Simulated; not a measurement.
Start of a relaxation of tetragonal KNbO3 (1 0 1) on silicon (0 0 1) (film strained to the substrate, faces as cut), prepared with a machine-learned potential:

```xyz
76
Lattice="11.6036 0.0000 -0.0632 0.0000 3.8679 -0.0415 -1.4491 -0.9628 29.2521" Properties=species:S:1:pos:R:3 pbc="T T T"
Si     7.7520    -0.3075     2.5911
Si     4.0334    -0.4550     2.2648
Si    -0.1045    -0.4744     2.2225
Si     6.0893    -0.8085     1.0998
Si     1.9827    -0.7911     1.2252
Si     9.4003    -0.7786     1.0586
Si     9.7542     1.6299     5.1149
Si     5.7882     1.6334     5.1469
Si     1.9541     1.5879     5.0266
Si     7.7627     1.6432     3.8731
Si     3.9271     1.5355     3.6553
Si    -0.0085     1.5168     3.6283
Si     7.7723    -0.2470     7.8555
Si     3.8815    -0.2516     7.8637
Si     0.0661    -0.2509     7.8900
Si     5.8124    -0.2786     6.5140
Si     1.9619    -0.3066     6.4440
Si     9.7287    -0.2799     6.4898
Si     9.7088     1.7289    10.5477
Si     5.8508     1.7305    10.5828
Si     2.0075     1.7313    10.5964
Si     7.7734     1.7072     9.2003
Si     3.9116     1.7026     9.2119
Si     0.0600     1.7045     9.2429
Si     7.7757    -0.1681    13.3626
Si     3.9695    -0.1662    13.3879
Si     0.0679    -0.1597    13.2732
Si     5.8609    -0.1855    11.9778
Si     2.0376    -0.1855    11.9786
Si     9.6906    -0.1875    11.9319
Si     9.7928     1.8067    15.8618
Si     5.8985     1.7535    16.5824
Si     2.0040     1.8065    15.9131
Si     7.7205     1.7806    14.6940
Si     4.0551     1.7831    14.7156
Si     0.0916     1.7900    14.5747
K      5.9157    -0.1343    19.2298
K      0.1213    -0.1337    18.6556
Nb     3.1333     1.7964    19.0412
Nb     8.7020     1.7956    18.9883
O     10.0493     1.7883    17.5126
O      4.6599     1.7870    17.8152
O      8.8176    -0.1304    19.2918
O      3.0207    -0.1288    19.3246
O      7.1575     1.7901    17.7964
O      1.7785     1.7903    17.5681
K      3.0140    -0.0989    22.0837
K      8.8557    -0.0972    22.0229
Nb     0.1288     1.8350    21.8756
Nb     5.9394     1.8362    22.0295
O      7.3341     1.8206    20.7300
O      1.5465     1.8195    20.6373
O      5.8961    -0.0893    22.3717
O      0.1460    -0.0926    22.2994
O      4.5139     1.8216    20.7483
O     10.3290     1.8185    20.5686
K      0.1338    -0.0506    24.9696
K      5.9514    -0.0433    25.0789
Nb     8.8579     1.8902    24.9071
Nb     3.0329     1.8831    24.9951
O      4.4495     1.8660    23.7339
O     10.2315     1.8657    23.5816
O      3.0004    -0.0405    25.3767
O      8.8366    -0.0381    25.2438
O      1.6342     1.8649    23.7026
O      7.3984     1.8705    23.6555
K      8.8509     0.0300    27.9242
K      3.0254     0.0289    28.1402
Nb     5.9505     1.9485    27.9380
Nb     0.1144     1.9328    27.8996
O      1.6116     1.9215    26.7650
O      7.3953     1.9273    26.6413
O     -0.0887     0.0156    28.3007
O      6.0734     0.0247    28.3106
O     -1.2953     1.9229    26.6038
O      4.5008     1.9217    26.7094
```

Computed with PBE (plane waves to 420 eV, PAW). Scalar-relativistic, without spin–orbit coupling; the runs are not spin-polarised. Its k-point mesh 2×6×1, Fermi–Dirac width 0.05 eV.

Held fixed: cell quantities a, b, gamma; free forces relaxed under 0.04 eV/Å.

Task: What does it relax into, and how much energy is released?

Result: The energy falls by 1.852 eV, and the end has space group P1.

```xyz
76
Lattice="11.6034 -0.0005 -0.0951 -0.0003 3.8672 -0.0834 -1.5296 -1.2793 29.2374" Properties=species:S:1:pos:R:3 pbc="T T T"
Si     7.6771    -0.6523     2.6453
Si     3.8619    -0.6589     2.4084
Si    -0.1466    -0.6586     2.4572
Si     5.8863    -0.6893     1.1624
Si     1.8410    -0.6889     1.1700
Si     9.4298    -0.6903     1.1200
Si     9.6669     1.3384     5.2054
Si     5.7132     1.3384     5.2139
Si     1.8843     1.3363     5.1672
Si     7.6855     1.3104     3.9431
Si     3.8165     1.3055     3.7771
Si    -0.0737     1.3057     3.8204
Si     7.7025    -0.5361     7.9340
Si     3.8237    -0.5360     7.9744
Si     0.0043    -0.5354     8.0378
Si     5.7382    -0.5658     6.6081
Si     1.8947    -0.5670     6.5941
Si     9.6653    -0.5657     6.6041
Si     9.6396     1.4567    10.6114
Si     5.7938     1.4571    10.6499
Si     1.9655     1.4575    10.7026
Si     7.7057     1.4271     9.2560
Si     3.8527     1.4273     9.2942
Si     0.0051     1.4281     9.3692
Si     7.7124    -0.4162    13.4675
Si     3.9358    -0.4160    13.5118
Si     0.0163    -0.4186    13.3563
Si     5.8075    -0.4469    12.0585
Si     2.0103    -0.4465    12.1036
Si     9.6150    -0.4472    12.0203
Si     9.6969     1.5775    15.8230
Si     5.8411     1.5935    16.5038
Si     1.9775     1.5779    15.8966
Si     7.6012     1.5481    14.8375
Si     4.0569     1.5483    14.8766
Si     0.0278     1.5446    14.6693
K      5.8656    -0.2802    19.2631
K      0.0590    -0.2941    18.5902
Nb     3.1766     1.6505    19.0779
Nb     8.5524     1.6497    19.0197
O      9.9151     1.6163    17.4441
O      4.6160     1.6224    17.7690
O      8.7726    -0.2807    19.1803
O      2.9637    -0.2802    19.2336
O      7.0944     1.6218    17.7403
O      1.7885     1.6166    17.5216
K      2.9835    -0.2201    21.9934
K      8.7985    -0.2207    21.9357
Nb     0.0814     1.7083    21.7162
Nb     5.9009     1.7153    22.0164
O      7.3168     1.6838    20.5611
O      1.4962     1.6815    20.4824
O      5.8952    -0.2175    22.0925
O      0.1025    -0.2170    22.1159
O      4.4445     1.6842    20.5926
O     10.2701     1.6807    20.3999
K      0.1181    -0.1582    24.7853
K      5.9330    -0.1553    24.9314
Nb     8.8437     1.7746    24.7067
Nb     3.0169     1.7752    24.7705
O      4.4574     1.7477    23.5110
O     10.1932     1.7455    23.3984
O      3.0903    -0.1520    25.1030
O      8.7650    -0.1531    25.0096
O      1.6392     1.7466    23.5087
O      7.3699     1.7472    23.4642
K      8.8572    -0.0907    27.8211
K      3.0457    -0.0878    27.9959
Nb     5.9599     1.8394    27.6827
Nb     0.1515     1.8366    27.5463
O      1.6649     1.8131    26.4941
O      7.3706     1.8132    26.4612
O      0.1034    -0.0913    27.8615
O      5.9916    -0.0864    28.0648
O     -1.3655     1.8122    26.4574
O      4.5172     1.8138    26.5262
```
